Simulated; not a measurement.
KBr (Fm-3m), PBEsol, rigid bands: N_c = 6.05e18 cm⁻³ at 300 K and an electron conductivity mass of 0.379 mₑ.

**Question.** For 1e17 electrons per cm³ at 300 K, place the Fermi level, estimate the Seebeck coefficient of a parabolic band with constant τ, and give mobility and conductivity for τ = 20 fs.

**Answer.** The level lies k_BT ln(N_c/n) = 0.106 eV below the conduction-band minimum. S ≈ −(k_B/e)[ln(N_c/n) + 5/2] = -569 μV/K, against -564 μV/K from the full bands (mean over directions). μ = eτ/m = 92.8 cm²/(V·s) and σ = neμ = 1.49 S/cm. τ is assumed, not computed.

Band transport and this doping are assumed; polarons and phonon drag are left out. Spin-orbit coupling is left out.
